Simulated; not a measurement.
Model glasses of amorphous TiO2, 62 to 67 atoms (Ti20O40 before any change). Each row is one cell at a composition chosen by hand, melted whole on the CHGNet potential with the anions pushed apart under 1.9 Å, quenched within some picoseconds, far faster than a real film, and relaxed with PBE, scalar-relativistic without spin-orbit coupling (plane waves to 420 eV, PAW). Each is the lower in DFT energy of 2 quenches. Cycles of charging and discharging were tried on some cells ahead of these points, and a cell that came back lower was taken. The column on the box says what of it was relaxed with the atoms; held means as the quench left it. Cells that kept moments or hold spare charge are left out.

Formal charges balance in every cell, with the guest at the charge named. Neighbours are the O atoms within a cut-off of 1.2 times the sum of covalent radii (1.1 times for W, Nb, Zr); the radius is Shannon's ionic radius for that charge at the coordination found, taken on a straight line between listed coordinations where the table lacks it, averaged where a cell holds several guest atoms. The coordination is that of the cell taken. The cells ran without spin polarisation.

```tsv
guest	change of the cell	box	cut-off (Å)	O neighbours	ionic radius (Å)	mean guest-O distance (Å)
P5+	+5 O, +2 P	shape	2.08	4, 4	0.17	1.55
Al3+	+2 Al, +3 O	shape	2.24	4, 4	0.39	1.77
Cu1+	+2 Cu, +1 O	shape	2.38	3, 3	0.53	2.00
W6+	+3 O, +1 W	shape	2.51	6	0.60	1.94
Nb5+	+2 Nb, +5 O	shape	2.53	6, 7	0.66	2.07
Mg2+	+1 Mg, +1 O	shape	2.48	6	0.72	2.12
Zr4+	+2 O, +1 Zr	volume and shape	2.65	7	0.78	withheld
Ca2+	+1 Ca, +1 O	shape	2.90	6	1.00	2.45
Sr2+	+1 O, +1 Sr	shape	3.13	7	1.21	2.60
```

**Question.** Fit a straight line of the last column on the one before it through the 8 full rows, and predict the withheld value for Zr4+.

**Answer.** Means: x = 0.660, y = 2.062. Slope = Σ(Δx Δy) / Σ(Δx²) = 0.7764 / 0.7552 = 1.028; intercept = 2.062 − (1.028) × 0.660 = 1.384 Å; r.m.s. residual 0.038 Å. Prediction: 1.384 + (1.028) × 0.78 = 2.19 Å. The run gave 2.18 Å, a miss of 0.01 Å, within the residual.

**Question.** What would hard spheres give for this line?

**Answer.** A slope of 1 and an intercept at the radius of O2−, 1.35 Å for two neighbours to 1.40 Å for six in Shannon's table; the fit has 1.028 and 1.384 Å.
